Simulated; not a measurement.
# (In,Ga)2O3: Ga3In13O24

A 40-atom cell of (In,Ga)2O3 started in the bixbyite structure, site fractions In 0.812, Ga 0.188, short-range order +0.04 in the first shell of the mixed sites (0 is random, a negative value favours unlike neighbours), space group C2 at the end.

The mixing enthalpy is taken against the end members in the bixbyite type (which need not be the stable form of Ga2O3), relaxed in the same cell and mesh.

All values below come from PBE (plane waves to 420 eV, PAW). Spin–orbit coupling is left out; PBE gaps are too small against experiment. Its k-point mesh 3×3×3, Fermi–Dirac width 0.01 eV.

The volume per atom is 12.98 Å³, the In–O bonds comes out as 2.209 Å on average, from 2.120 to 2.300 (78) and the Ga–O bonds comes out as 2.053 Å on average, from 1.946 to 2.284 (16). The mixing enthalpy per site of the mixed sublattice is 54 meV and the departure of the mean lattice parameter from Vegard's line is under 0.15 %, inside the noise of the relaxations. The PBE gap over the mesh and listed points off it comes out as 0.94 eV.

```xyz
40
Lattice="-5.0708 5.0561 5.0906 5.0424 -5.0561 5.0622 5.0708 5.0561 -5.0906" Properties=species:S:1:pos:R:3 pbc="T T T"
In    -2.5646     2.5669     2.5411
In     2.5908     2.5006     2.5913
In     2.5504    -2.4892     2.5353
In     2.4658     2.5006    -2.6054
In     0.0083     2.5153     4.8214
In     0.3005     5.0493     2.5000
In     4.7561     5.0493    -2.5142
Ga     2.5141     0.2039     5.0693
In    -2.5425     4.7745     5.0835
In    -0.0224     7.5714     0.2550
Ga     0.2854     0.0387     7.6149
In     2.5283     4.7204    -0.0071
Ga     4.7428     0.0387     2.5238
In     7.5849     0.3392    -0.0212
In     5.0722     2.5606     0.3563
In     5.0268    -2.4955     4.6918
O      3.5131     6.2777    -1.1128
O      1.1548     3.4664     1.2012
O     -1.1082     1.5620     1.2125
O      6.1648     1.5620    -1.2267
O      3.9018     3.4664    -1.2153
O      1.3012     0.9978     3.6820
O     -1.2018     3.9540     3.5582
O      3.4717     3.8255     6.1742
O      0.9712     1.4228     6.3628
O      3.9552     4.0300     1.6163
O      6.0577     3.6308     3.7533
O     -1.0294     3.6308     6.3853
O      4.0571     1.4228     3.7759
O      6.1917     1.0694     1.5958
O      3.9073     6.1256     3.4523
O      6.1439    -1.0262     3.4318
O      1.5566     3.8255     3.9644
O      1.5913    -1.1276     6.1482
O      1.1876    -1.1021     1.5182
O     -1.3153     6.0540     1.3944
O      3.5225     1.2021     1.1456
O      3.4370    -1.1276     3.9905
O      1.5341     1.2021    -1.1597
O      1.5435     6.2777     1.0986
```
